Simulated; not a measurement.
Start of a relaxation of hcp Ti (0 0 1) on beta Ga2O3 (-2 0 1) (film strained to the substrate, started from cuts of the bulks and a machine-learned relaxation), prepared with a machine-learned potential:

```yaml
crystal:
  lattice:
    - [3.08342, 0.00000, 0.06299]
    - [1.54171, 7.48293, -0.04936]
    - [1.86418, 1.63329, 20.73538]
  atoms:
    - { symbol: Ga, position: [0.11801, 0.97283, 0.04901] }
    - { symbol: Ga, position: [0.48921, 0.36239, 0.04487] }
    - { symbol: Ga, position: [0.72136, 0.64974, 0.14010] }
    - { symbol: Ga, position: [0.87880, 0.17173, 0.19049] }
    - { symbol: Ga, position: [0.16664, 0.47008, 0.28093] }
    - { symbol: Ga, position: [0.48218, 0.84286, 0.28009] }
    - { symbol: Ga, position: [0.76858, 0.14155, 0.36991] }
    - { symbol: Ga, position: [0.94890, 0.66434, 0.42130] }
    - { symbol: Ga, position: [0.21353, 0.96255, 0.51255] }
    - { symbol: Ga, position: [0.53279, 0.35138, 0.51649] }
    - { symbol: O, position: [0.63050, 0.88002, 0.10059] }
    - { symbol: O, position: [0.96957, 0.94115, 0.23091] }
    - { symbol: O, position: [0.64117, 0.61282, 0.23098] }
    - { symbol: O, position: [0.94694, 0.20757, 0.09971] }
    - { symbol: O, position: [0.30302, 0.28384, 0.21868] }
    - { symbol: O, position: [0.29769, 0.54763, 0.10743] }
    - { symbol: O, position: [0.67788, 0.37279, 0.33057] }
    - { symbol: O, position: [0.03079, 0.43636, 0.46320] }
    - { symbol: O, position: [0.71716, 0.10351, 0.46072] }
    - { symbol: O, position: [0.01334, 0.70033, 0.33037] }
    - { symbol: O, position: [0.37279, 0.76689, 0.45400] }
    - { symbol: O, position: [0.34495, 0.02903, 0.34227] }
    - { symbol: Ti, position: [0.91203, 0.38606, 0.62275] }
    - { symbol: Ti, position: [0.25270, 0.71132, 0.61315] }
    - { symbol: Ti, position: [0.58415, 0.04716, 0.61905] }
    - { symbol: Ti, position: [0.27306, 0.47042, 0.72511] }
    - { symbol: Ti, position: [0.61337, 0.79421, 0.72136] }
    - { symbol: Ti, position: [0.94416, 0.12845, 0.72540] }
    - { symbol: Ti, position: [0.71697, 0.34850, 0.83368] }
    - { symbol: Ti, position: [0.04636, 0.68712, 0.83709] }
    - { symbol: Ti, position: [0.38322, 0.01189, 0.83692] }
    - { symbol: Ti, position: [0.06782, 0.43128, 0.93690] }
    - { symbol: Ti, position: [0.41512, 0.75748, 0.94409] }
    - { symbol: Ti, position: [0.73718, 0.09412, 0.94023] }
```

The numbers are results of PBE (plane waves to 420 eV, PAW), not measurements. Spin–orbit coupling is left out; the runs are not spin-polarised. Its k-point mesh 10×4×1, Fermi–Dirac width 0.05 eV.

Held fixed: cell quantities a, b, gamma; free forces relaxed under 0.04 eV/Å.

Question: What does it relax into, and how much energy is released?

Answer: The energy falls by 0.629 eV, and the end has space group P1.

```yaml
crystal:
  lattice:
    - [3.08176, -0.00012, 0.11918]
    - [1.53520, 7.48248, 0.17103]
    - [2.23713, 2.16667, 20.92503]
  atoms:
    - { symbol: Ga, position: [0.13927, 0.02764, 0.04980] }
    - { symbol: Ga, position: [0.44390, 0.41235, 0.05270] }
    - { symbol: Ga, position: [0.71104, 0.70509, 0.13993] }
    - { symbol: Ga, position: [0.90515, 0.21246, 0.19142] }
    - { symbol: Ga, position: [0.17265, 0.50102, 0.28005] }
    - { symbol: Ga, position: [0.48744, 0.87102, 0.28056] }
    - { symbol: Ga, position: [0.75510, 0.15958, 0.36913] }
    - { symbol: Ga, position: [0.94890, 0.66740, 0.42071] }
    - { symbol: Ga, position: [0.21597, 0.96009, 0.50796] }
    - { symbol: Ga, position: [0.52073, 0.34452, 0.51080] }
    - { symbol: O, position: [0.62567, 0.94550, 0.10501] }
    - { symbol: O, position: [0.98236, 0.97754, 0.23184] }
    - { symbol: O, position: [0.64720, 0.65136, 0.23051] }
    - { symbol: O, position: [0.96911, 0.26696, 0.10034] }
    - { symbol: O, position: [0.32377, 0.32315, 0.21778] }
    - { symbol: O, position: [0.29157, 0.60509, 0.10900] }
    - { symbol: O, position: [0.67772, 0.39454, 0.32880] }
    - { symbol: O, position: [0.03400, 0.42712, 0.45573] }
    - { symbol: O, position: [0.69085, 0.10556, 0.46024] }
    - { symbol: O, position: [0.01296, 0.72076, 0.33013] }
    - { symbol: O, position: [0.36833, 0.76741, 0.45163] }
    - { symbol: O, position: [0.33645, 0.04879, 0.34285] }
    - { symbol: Ti, position: [0.90282, 0.36000, 0.62148] }
    - { symbol: Ti, position: [0.24119, 0.69178, 0.61652] }
    - { symbol: Ti, position: [0.57483, 0.02617, 0.61586] }
    - { symbol: Ti, position: [0.26867, 0.41955, 0.72572] }
    - { symbol: Ti, position: [0.60705, 0.75053, 0.72169] }
    - { symbol: Ti, position: [0.93974, 0.08464, 0.72159] }
    - { symbol: Ti, position: [0.71890, 0.28960, 0.83895] }
    - { symbol: Ti, position: [0.05133, 0.62362, 0.83911] }
    - { symbol: Ti, position: [0.39002, 0.95465, 0.83487] }
    - { symbol: Ti, position: [0.08397, 0.34760, 0.94475] }
    - { symbol: Ti, position: [0.41732, 0.68222, 0.94431] }
    - { symbol: Ti, position: [0.75597, 0.01408, 0.93912] }
```
